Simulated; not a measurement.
**Rh under a change: strain tensor (xx, yy, zz, yz, xz, xy) = (−0.03, +0.05, +1.14, +0.60, +0.99, −0.19) %**

Take Rh in the fcc (Cu type) structure (space group Fm-3m, No. 225; a = 3.832 Å; relaxed with 0.1 eV smearing) as the base. Axes: x, y, z lie along the cube axes.

One thing is altered: the symmetric strain tensor [-0.0003 -0.0019 0.0099; -0.0019 0.0005 0.0060; 0.0099 0.0060 0.0114], atoms relaxed at fixed cell.

Computed with PBE, spin-orbit coupling left out. k-mesh 29×29×29 (Γ-centred); smearing 0.1 eV (Fermi–Dirac).

* **Volume per atom**: 14.23 Å³ (base 14.07 Å³)
* **Space group**: P-1 (No. 2) (base Fm-3m (No. 225))
* **Energy relative to the base (free energy F)**: +6.4 meV/atom
* **Pressure (mean of the normal stresses, compression positive)**: -2.7 GPa (base 0.0 GPa)
* **Band gap**: zero (base zero)
* **Stress (xx, yy, zz, yz, xz, xy; compression positive)**: (-1.7, -2.0, -4.2, -2.0, -3.4, 0.7) GPa

Stability against distortions was not tested. The final runs are not spin-polarised.
